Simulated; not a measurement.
**Energy of SnTe in a hypothetical tungsten-carbide-type structure (space group No. 187) less that of rock-salt SnTe (cubic form, which distorts at low temperature), by level of theory**

No measured value is used here.

| level (code) | value (meV/atom) |
|---|---|
| PBE | 129 |
| PBEsol | 124 |
| PBE-D3(BJ) | 130 |
| r²SCAN | (withheld) |

Complete the blanks.


- r²SCAN, value (meV/atom): 152

Each level is taken at its own relaxed cell. With PBE-D3(BJ), an interatomic distance in the relaxed geometry lies near a switch of the dispersion term, which can move the cell. The program's density-functional and Hartree–Fock values are scalar-relativistic unless marked +SOC, with PAW data made under PBE.
